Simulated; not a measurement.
Consider a (11-20) superlattice of 2 layers of CdSe and 6 of MgTe (both in the wurtzite type), in-plane lattice that of MgTe; the cell holds Cd4Se4Mg12Te12 (MgTe held in this type, which need not be the stable form).

Computed with PBE (plane waves to 420 eV, PAW). Scalar-relativistic, without spin–orbit coupling; with elements this heavy it can move edges by tenths of an eV. Its k-point mesh 3×3×2, Fermi–Dirac width 0.01 eV.

**Question.** Predict its period and gap.

**Answer.** 
| Quantity | Value |
|---|---|
| period | 17.97 Å |
| in-plane lattice vector | 7.982 Å |
| PBE gap of the superlattice over the mesh and listed points off it | 1.53 eV |
